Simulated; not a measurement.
Starting geometry of a relaxation of a model of amorphous Ni22Pt2Si24, as a machine-learned potential (CHGNet) left it. It is a model cell: composition and starting density were chosen by hand, and all elements were melted together.

```xyz
48
Lattice="8.4822 0.0000 0.0000 0.0000 8.4822 0.0000 0.0000 0.0000 8.4822" Properties=species:S:1:pos:R:3 pbc="T T T"
Ni     3.0412     0.9031     3.0360
Ni     1.2610     4.9375     6.4549
Ni     4.5516     1.9947     6.7630
Ni     6.8026     5.5924     3.5344
Ni     7.0482     2.1629     7.4006
Ni     1.9967     6.9672     8.4504
Ni     3.8114     4.4314     6.2646
Ni     0.3888     2.5685     5.5710
Ni     4.3211     6.8075     3.4764
Ni     6.9675     4.1708     0.6198
Ni     1.6166     7.1722     2.5661
Ni     6.3528     7.7599     4.6975
Ni     0.3196     6.7108     4.8390
Ni     8.2663     7.7863     0.7867
Ni     8.2774     1.9027     1.3355
Ni     2.5894     4.3500     0.0776
Ni     0.9167     0.9047     7.5249
Ni     7.2325     1.4140     3.6462
Ni     4.1998     1.1169     0.7418
Ni     1.8019     4.3807     2.6272
Ni     6.5081     3.5795     5.0722
Ni     4.0662     0.0745     5.2821
Pt     6.3231     6.5251     7.9219
Pt     4.3618     4.1354     3.5881
Si     8.1179     0.4729     5.6249
Si     6.7848     3.3887     2.6798
Si     3.9375     6.1823     7.6225
Si     2.5084     5.5915     4.5618
Si     7.4458     4.4793     6.8645
Si     3.3474     2.9120     1.8348
Si     3.1378     0.1944     7.3524
Si     3.2464     5.9066     1.6410
Si     5.8959     0.1364     6.7574
Si     4.9997     2.0011     4.5090
Si     6.4587     0.7154     0.7126
Si     4.8667     3.4149     8.3868
Si     2.0221     8.1555     4.6205
Si     5.4624     5.7354     5.3754
Si     7.8636     7.6927     2.9699
Si     1.0312     2.2076     3.3062
Si     0.1800     6.9071     7.1217
Si     5.6944     5.9190     1.6401
Si     0.1986     4.4661     4.2973
Si     5.2268     0.2782     2.7714
Si     0.5934     3.1976     8.1879
Si     1.8232     0.5693     1.1629
Si     2.3777     2.7163     6.6105
Si     0.4864     5.4942     1.1649
```

Method: PBE, scalar-relativistic without spin-orbit coupling (plane waves to 420 eV, PAW). Sampling: one k-point at (1/4, 1/4, 1/4); Fermi-Dirac width 0.1 eV; no spin polarisation. One k-point is coarse where levels lie close to the Fermi energy, as here: forces can move by some tenths of an eV/Å on a denser mesh. The cell may change its volume, not its shape.

Bonds are counted up to Ni-Ni 3.04 Å, Ni-Pt 2.86 Å, Ni-Si 2.82 Å, Pt-Pt 3.26 Å, Pt-Si 2.96 Å, Si-Si 2.74 Å.

### Question
What does the relaxation do?

### Answer
The energy falls by 21 meV/atom in 12 steps, and the largest force component goes from 0.66 to 0.023 eV/Å. Self-consistency was reached. The volume changes by +1.0 %, to 616.4 Å³ (the energy change holds a step of up to some meV/atom where a fresh plane-wave basis is taken at the new cell). Stress components of up to 1.3 GPa stay. Mean coordination at one set of cut-offs (metal atoms count anions alone where O, N, F or Cl are present): Ni 10.23 to 10.14, Pt 10.00 to 10.00, Si 7.38 to 7.46.

### Question
How do the atoms move (Å, apart from the cell's own change and a common shift)?

### Answer

```json
[
 {"atom": "Si42", "dx": "0.19", "dy": "0.53", "dz": "0.19"},
 {"atom": "Si35", "dx": "-0.13", "dy": "-0.24", "dz": "-0.23"},
 {"atom": "Si26", "dx": "-0.27", "dy": "-0.06", "dz": "0.03"},
 {"atom": "Si38", "dx": "0.18", "dy": "-0.02", "dz": "0.18"},
 {"atom": "Ni9", "dx": "-0.15", "dy": "0.13", "dz": "-0.14"},
 {"atom": "Ni12", "dx": "0.00", "dy": "-0.14", "dz": "-0.18"},
 {"atom": "Ni10", "dx": "0.05", "dy": "0.17", "dz": "0.13"},
 {"atom": "Ni15", "dx": "-0.20", "dy": "-0.10", "dz": "0.02"},
 {"atom": "Si33", "dx": "0.07", "dy": "-0.02", "dz": "-0.20"},
 {"atom": "Si34", "dx": "-0.19", "dy": "0.09", "dz": "0.00"},
 {"atom": "Ni4", "dx": "0.10", "dy": "-0.18", "dz": "-0.01"},
 {"atom": "Si45", "dx": "-0.06", "dy": "0.04", "dz": "0.19"},
 {"atom": "Si36", "dx": "0.17", "dy": "-0.06", "dz": "0.05"},
 {"atom": "Si30", "dx": "0.15", "dy": "0.05", "dz": "0.05"},
 {"atom": "Si31", "dx": "-0.07", "dy": "0.03", "dz": "-0.15"},
 {"atom": "Ni21", "dx": "-0.07", "dy": "-0.05", "dz": "0.14"},
 {"atom": "Si46", "dx": "-0.13", "dy": "0.06", "dz": "0.08"},
 {"atom": "Ni6", "dx": "0.10", "dy": "0.12", "dz": "-0.02"},
 {"atom": "Pt24", "dx": "0.02", "dy": "0.14", "dz": "0.06"},
 {"atom": "Si25", "dx": "0.04", "dy": "-0.12", "dz": "-0.09"},
 {"atom": "Si39", "dx": "0.08", "dy": "0.12", "dz": "-0.02"},
 {"atom": "Si43", "dx": "0.07", "dy": "-0.13", "dz": "-0.01"},
 {"atom": "Si44", "dx": "0.02", "dy": "0.12", "dz": "-0.06"},
 {"atom": "Ni19", "dx": "-0.13", "dy": "0.01", "dz": "0.00"},
 {"atom": "Si47", "dx": "-0.08", "dy": "-0.04", "dz": "0.08"},
 {"atom": "Ni11", "dx": "0.01", "dy": "-0.10", "dz": "-0.06"},
 {"atom": "Ni22", "dx": "0.05", "dy": "-0.06", "dz": "-0.08"},
 {"atom": "Si32", "dx": "0.08", "dy": "-0.05", "dz": "-0.04"},
 {"atom": "Ni18", "dx": "-0.10", "dy": "0.01", "dz": "0.03"},
 {"atom": "Si27", "dx": "0.03", "dy": "-0.09", "dz": "0.02"},
 {"atom": "Ni13", "dx": "0.07", "dy": "-0.03", "dz": "-0.05"},
 {"atom": "Ni2", "dx": "-0.04", "dy": "-0.08", "dz": "-0.03"},
 {"atom": "Ni14", "dx": "0.09", "dy": "-0.02", "dz": "-0.03"},
 {"atom": "Ni8", "dx": "-0.06", "dy": "-0.07", "dz": "0.03"},
 {"atom": "Pt23", "dx": "-0.02", "dy": "0.07", "dz": "0.05"},
 {"atom": "Si28", "dx": "0.05", "dy": "0.04", "dz": "0.06"},
 {"atom": "Ni16", "dx": "0.05", "dy": "-0.07", "dz": "0.00"},
 {"atom": "Si29", "dx": "0.02", "dy": "0.03", "dz": "0.08"},
 {"atom": "Ni5", "dx": "-0.07", "dy": "0.00", "dz": "0.05"},
 {"atom": "Ni7", "dx": "0.04", "dy": "-0.08", "dz": "0.01"},
 {"atom": "Ni3", "dx": "-0.04", "dy": "-0.07", "dz": "0.03"},
 {"atom": "Ni20", "dx": "0.07", "dy": "0.02", "dz": "0.00"},
 {"atom": "Si37", "dx": "0.03", "dy": "-0.01", "dz": "-0.06"},
 {"atom": "Ni17", "dx": "-0.05", "dy": "0.04", "dz": "0.02"},
 {"atom": "Si40", "dx": "-0.04", "dy": "-0.02", "dz": "-0.04"},
 {"atom": "Ni1", "dx": "-0.01", "dy": "0.05", "dz": "-0.02"},
 {"atom": "Si41", "dx": "0.02", "dy": "-0.02", "dz": "-0.03"},
 {"atom": "Si48", "dx": "0.03", "dy": "0.02", "dz": "-0.01"}
]
```
